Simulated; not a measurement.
Data:

End structure of the (100) surface of cubic SrTiO3 (a phase of room or higher temperature, not the 0 K ground state) in its 1x1 cell (cut with top plane O + Sr, bottom plane O + Sr):

```yaml
crystal:
  lattice:
    - [3.93679, 0.00000, 0.00000]
    - [0.00000, 3.93679, 0.00000]
    - [0.00000, 0.00000, 27.00000]
  atoms:
    - { symbol: O, position: [0.50000, 0.50000, 0.35382] }
    - { symbol: Sr, position: [0.00000, 0.00000, 0.36168] }
    - { symbol: O, position: [0.00000, 0.50000, 0.42652] }
    - { symbol: O, position: [0.50000, 0.00000, 0.42652] }
    - { symbol: Ti, position: [0.50000, 0.50000, 0.42512] }
    - { symbol: O, position: [0.50000, 0.50000, 0.50000] }
    - { symbol: Sr, position: [0.00000, 0.00000, 0.50000] }
    - { symbol: O, position: [0.00000, 0.50000, 0.57348] }
    - { symbol: O, position: [0.50000, 0.00000, 0.57348] }
    - { symbol: Ti, position: [0.50000, 0.50000, 0.57488] }
    - { symbol: O, position: [0.50000, 0.50000, 0.64618] }
    - { symbol: Sr, position: [0.00000, 0.00000, 0.63832] }
```

Set-up: 12 atoms, O7Sr3Ti2, 7.9 Å thick at the start (thin: gaps and levels are the slab's own); mesh 6x6x1; 0.025 eV smearing; dipole correction on; all atoms relaxed; start symmetry kept, larger cells not searched; no spin, no spin-orbit, no U.

### Question
Predict the gap of the slab on its k-mesh from PBE run with an electronic-structure code.

### Answer
1.93 eV

### Question
Estimate the highest filled level below the top vacuum level that PBE returns for this input.

### Answer
3.91 eV
